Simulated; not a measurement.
Gap of a bare PbTe wire along [100], square section, 18 atoms a period at several levels, all on one geometry.

Levels: PBE (plane waves to 420 eV, PAW); the program with PBE with spin-orbit coupling; r2SCAN (plane waves to 500 eV, PAW); HSE06. Unmarked values and the geometry are of the first. Mesh 1×1×6. No spin polarisation. Isolated but for its images some 11 Å away. An idealised model, cut from the bulk lattice. Only distortions within the start's symmetry and period were free. Values not marked SOC lack spin–orbit coupling. The relaxed wire keeps the rocksalt arrangement. HSE06 ran on a 1×1×3 mesh and at PBE's edge points.

```json
[
 {"level": "PBE", "gap (eV)": "0.99"},
 {"level": "PBE+SOC", "gap (eV)": "…"},
 {"level": "r2SCAN", "gap (eV)": "1.20"},
 {"level": "HSE06", "gap (eV)": "1.41"}
]
```

Fill in the missing entries.


- PBE+SOC, gap (eV): 0.04
